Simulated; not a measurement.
Start from ZnO in the wurtzite structure (space group P6_3mc, No. 186; a = 3.230 Å, c = 5.214 Å). Axes: x lies along a and z along c of the hexagonal cell.

Method: PBEsol, PAW, 420 eV (spin-orbit coupling left out).

Strains are applied to the cell and any free atomic positions relax.

One change was made to it. Results:

```json
[
 {"quantity": "band gap", "base": "0.70 eV", "after": "0.69 eV"},
 {"quantity": "energy relative to the base (free energy F)", "base": "0 meV/atom", "after": "+4.3 meV/atom"},
 {"quantity": "valence-band top at Γ (three highest levels, from the VBM)", "base": "0.00, 0.00, -0.10 eV", "after": "0.00, -0.06, -0.14 eV"}
]
```

Q: What was done to the base?
A. uniaxial strain ε_xx = −0.60 %
B. uniaxial strain ε_xx = −2.40 %
C. uniaxial strain ε_xx = −1.20 %
D. uniaxial strain ε_xx = −3.00 %
E. uniaxial strain ε_xx = −1.80 %

A: B, uniaxial strain ε_xx = −2.40 %. For comparison, the energy relative to the base in the other runs: uniaxial strain ε_xx = −1.80 % gives +2.4 meV/atom; uniaxial strain ε_xx = −0.60 % gives +0.3 meV/atom; uniaxial strain ε_xx = −1.20 % gives +1.1 meV/atom; uniaxial strain ε_xx = −3.00 % gives +6.8 meV/atom.

No phonon test of stability was made.
